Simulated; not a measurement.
## Mn3Sn, pressure series

The parent structure is Mn3Sn (space group P6_3/mmc, No. 194; a = 5.367 Å, c = 4.246 Å, as relaxed here). It is run as a collinear ferromagnet, whereas real Mn3Sn is a noncollinear antiferromagnet, so distances and densities are those of the ferromagnetic state.

Cell and atoms are relaxed at each pressure.

Calculations: plane-wave PAW DFT at the PBEsol level (unnamed code 420 eV), scalar-relativistic without spin-orbit coupling.

```json
[
 {"case": "base", "shortest interatomic distance": "242.8 pm", "density": "8.89 g/cm³"},
 {"case": "3 GPa", "shortest interatomic distance": "?", "density": "?"},
 {"case": "7 GPa", "shortest interatomic distance": "?", "density": "9.23 g/cm³"},
 {"case": "15 GPa", "shortest interatomic distance": "239.3 pm", "density": "9.58 g/cm³"},
 {"case": "30 GPa", "shortest interatomic distance": "236.8 pm", "density": "10.11 g/cm³"}
]
```

Question: What belongs in the blanks?

Answer: 
- 3 GPa, shortest interatomic distance: 242.2 pm
- 3 GPa, density: 9.04 g/cm³
- 7 GPa, shortest interatomic distance: 241.2 pm

The magnetic state is the one reached from the starting moments; lower states were not searched for. No symmetry-breaking start was tried, so stability is untested. The cell may lie outside the range where this phase exists.
